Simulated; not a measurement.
## ZrN, point defects

Base system: a 16-atom supercell of ZrN in the rock salt structure (space group Fm-3m, No. 225; a = 4.5523 Å) at its relaxed geometry.

One neutral defect a cell, atoms relaxed at fixed cell.

Calculations: PBEsol, PAW, 420 eV (no spin-orbit coupling).

| case | pressure | largest displacement of a host atom from its site in the perfect cell |
|---|---|---|
| perfect supercell | 0.0 GPa | – |
| Hf on a Zr site | -1.0 GPa | 0.03 Å |
| As on a N site | [?] | [?] |

Complete the table.


- As on a N site, pressure: 22.8 GPa
- As on a N site, largest displacement of a host atom from its site in the perfect cell: 0.16 Å

The cell is small, so the values are those of an ordered compound at a high defect concentration; dilute-limit values will differ. The final runs are not spin-polarised.
